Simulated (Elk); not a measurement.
Convergence study of the basis cutoff for AlSb (R3m, 2 atoms in the cell)

```
AlSb
1.0
    0.00000     3.06079     3.06079
    3.06079     0.00000     3.06079
    3.06079     3.06079     0.00000
Al Sb
1 1
Direct
  0.00472   0.00472   0.00472
  0.25000   0.25000   0.25000
```

Computed with PBE, all-electron FP-LAPW, Elk's shipped species files, APW+lo basis with extra local orbitals (Elk 10.2.4).

Base settings: xctype = 20; rgkmax = 8; stype = 3; swidth = 0.000367493 Ha; ngridk = 3 3 3; gmaxvr = 16 1/bohr; nxlo = 2; lorbcnd = true; rmtscf = 0.96; lmaxi = 2.

The second cell is the first with its lattice scaled by 0.98.

The mesh stays at the base's, so the ladder's end is converged at best in this setting alone.

Only quantities that move along the ladder and can be compared are tabulated; the gap is left out on so coarse a mesh.

Core times come from one kind of shared machine, to one figure; runs under 30 s give none.

The starting cell has typed, rounded lattice constants, without a prior relaxation at this level. Its lattice was rescaled by up to half a per cent. One atom was moved a little off its site on purpose. Values depend on the basis (sphere radii, cutoffs, local orbitals), which need not be converged.

Steps (rgkmax): 4.73; 5.06; 5.37; 5.66; 5.93; 6.2; 6.69; 7.16; 7.59; 8; 8.39; 8.76; 9.3; 9.8; 10.58; 11.31; 12.39.

Q: What is the coarsest rgkmax that holds the energy of the compressed cell less the first within 0.2 meV/atom of the last step, with all finer ones?

A: 9.8; the step before is off by 0.23 meV/atom.

Q: What is the coarsest rgkmax that holds the free energy within 1 meV/atom of the last step, with all finer ones?

A: 10.58, at about 0.2 of the last step's time; the step before is off by 1.3 meV/atom.

```csv
rgkmax,free energy less the last step's (meV/atom),energy of the compressed cell less the first (meV/atom),core time / last (rough)
4.73,1392.05,-56.11,–
5.06,917.92,39.46,–
5.37,664.83,75.79,–
5.66,448.63,99.36,–
5.93,353.49,74.83,–
6.2,235.98,62.02,–
6.69,132.64,63.95,–
7.16,70.79,62.05,–
7.59,36.22,64.38,–
8,19.92,65.13,–
8.39,10.62,64.75,–
8.76,6.26,64.36,–
9.3,2.77,64.47,–
9.8,1.30,64.64,–
10.58,0.42,64.63,0.2
11.31,0.18,64.68,0.3
12.39,0.00,64.71,1
```

The energy difference between the two cells stays within 1 meV/atom of the last step's from 7.59 on, the total only from 10.58 on: much of the error is common to both cells and cancels.
